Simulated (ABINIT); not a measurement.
A self-consistent single point of BiIO (P4/nmm, 6 atoms in the cell) with ABINIT.

Computed with LDA (PW92), norm-conserving pseudopotentials (PseudoDojo nc-sr-04 LDA standard) (plane waves; ABINIT).

```
CELL_PARAMETERS angstrom
      4.07789     0.00000     0.00000
      0.00000     4.07789     0.00000
      0.00000     0.00000     9.78155
ATOMIC_POSITIONS crystal
  Bi 0.00000 0.50000 0.87329
  Bi 0.50000 0.00000 0.12671
  I  0.50000 0.00000 0.68049
  I  0.00000 0.50000 0.31951
  O  0.00000 0.00000 0.00000
  O  0.50000 0.50000 0.00000
```

Reference input (self-consistent single point, DFT, PBEsol, plane waves, norm-conserving pseudopotentials (PseudoDojo nc-sr-04 PBEsol standard)): pseudos = [Bi.upf, I.upf, O.upf]; ecut = 1143 eV; ixc = -116133; occopt = 1; ngkpt = 5 5 3; nshiftk = 1; shiftk = 0 0 0; potentials = PseudoDojo nc-sr-04 PBEsol standard; nband = 31; kptopt = 1; nstep = 100; toldfe = 1e-09 Ha. This run's input differs from it in these lines:

```diff
@@ -1,2 +1,2 @@
-# BiIO, PseudoDojo nc-sr-04 PBEsol standard
+# BiIO, PseudoDojo nc-sr-04 LDA standard
 pp_dirpath "./"
@@ -20,3 +20,3 @@
 ecut 1143 eV
-ixc -116133
+ixc 7
 occopt 1
```

Its files differ too (potentials: PseudoDojo nc-sr-04 PBEsol standard → PseudoDojo nc-sr-04 LDA standard).

Log, with long lists cut:

```
--- !BeginCycle
solver: {iscf: 7, nstep: 100, nline: 4, wfoptalg: 0, }
tolerances: {toldfe: 1.00E-09, }
...

     iter   Etot(hartree)      deltaE(h)  residm     vres2
 ETOT  1  -221.54348280395    -2.215E+02 2.676E-01 1.449E+03
 ETOT  2  -222.07692695738    -5.334E-01 6.841E-03 2.268E+03
 ETOT  3  -222.31789952880    -2.410E-01 4.918E-03 2.920E+03
 ETOT  4  -222.41371852010    -9.582E-02 2.662E-03 7.223E+02
 ETOT  5  -222.44145682387    -2.774E-02 1.031E-03 3.550E+01
   [... 2 lines left out ...]
 ETOT  8  -222.44361722440    -4.194E-06 2.078E-04 1.006E-02
 ETOT  9  -222.44361745545    -2.310E-07 1.520E-04 3.184E-05
 ETOT 10  -222.44361745630    -8.495E-10 1.835E-04 1.007E-05
 ETOT 11  -222.44361745653    -2.312E-10 1.185E-04 2.119E-07
 At SCF step   11, etot is converged :
  for the second time, diff in etot=  2.312E-10 < toldfe=  1.000E-09

 Cartesian components of stress tensor (hartree/bohr^3)
  sigma(1 1)=  2.29896103E-04  sigma(3 2)=  0.00000000E+00
  sigma(2 2)=  2.29896103E-04  sigma(3 1)=  0.00000000E+00
  sigma(3 3)=  1.76510355E-04  sigma(2 1)=  0.00000000E+00

 ----iterations are completed or convergence reached----

 reduced coordinates (array xred) for    6 atoms
       0.000000000000      0.500000000000      0.873290000000
       0.500000000000      0.000000000000      0.126710000000
       0.500000000000      0.000000000000      0.680490000000
       0.000000000000      0.500000000000      0.319510000000
       0.000000000000      0.000000000000      0.000000000000
       0.500000000000      0.500000000000      0.000000000000
   [... lines left out ...]
 Fermi (or HOMO) energy (hartree) =   0.09035   Average Vxc (hartree)=  -0.35413
 Fermi (or HOMO) energy (eV) =   2.45867   Average Vxc (eV)=  -9.63628
   [... lines left out ...]
total_energy        : -2.22443617456530E+02
total_energy_eV     : -6.05299866181664E+03
band_energy         : -1.89768563754860E+01
...

-Cartesian components of stress tensor (GPa)         [Pressure= -6.2402E+00 GPa]
- sigma(1 1)=  6.76377572E+00  sigma(3 2)=  0.00000000E+00
- sigma(2 2)=  6.76377572E+00  sigma(3 1)=  0.00000000E+00
- sigma(3 3)=  5.19311306E+00  sigma(2 1)=  0.00000000E+00

 Calculation completed.
```

The run converged in 11 iterations. Against the reference run the pressure goes from -4.42 to -6.24 GPa, the largest force goes from 0.432 to 0.651 eV/Å and the gap on the mesh goes from 1.336 to 1.268 eV.

The starting cell comes from a database of computed structures (which also holds hypothetical and non-ambient phases and stackings), without a prior relaxation at this level. Its lattice was rescaled by a random factor within 2.5 % of one. Spin-orbit coupling is off. With a pressure of about -6 GPa the cell is away from its equilibrium volume at this level.

Cost on one core of a shared machine: roughly 6 min.
